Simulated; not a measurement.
**A computed series for MoTe2: thickness series**

Consider MoTe₂ in the 2H-MoS2 type structure (space group P6_3/mmc, No. 194; a = 3.497 Å, c = 13.696 Å; layered, stacked along the Cartesian z axis).

Free-standing slabs (3 atom(s) a layer) normal to the stacking axis with 15 Å of vacuum; in-plane cell relaxed.

Levels (PAW): PBE-D3(BJ) (420 eV, no spin-orbit coupling); r2SCAN (500 eV, spin-orbit coupling left out); HSE06 (420 eV, no SOC); PBE+SOC (420 eV, spin-orbit coupling included).

Band gaps by level, all at the geometries relaxed with PBE-D3(BJ):

```tsv
case	PBE-D3(BJ)	r2SCAN	HSE06	PBE+SOC
base	0.60 eV	0.71 eV	0.98 eV	0.59 eV
1 layer	1.19 eV	…	1.63 eV	1.05 eV
2 layers	0.83 eV	…	1.25 eV	0.83 eV
3 layers	0.72 eV	0.86 eV	1.12 eV	0.74 eV
```

Some entries are withheld; estimate them.


- 1 layer, r2SCAN: 1.27 eV
- 2 layers, r2SCAN: 0.95 eV

Single points use the geometry relaxed with PBE-D3(BJ). HSE06 was sampled on its mesh, a few special points and the semilocal edge points, so its gap is an upper bound. The spin-orbit shifts are approximate. With Te present, leaving out spin-orbit coupling can change the band edges. Stability against distortions was not tested. The D3 term's C6 switches between coordination references near this geometry, which can add small steps to energies.
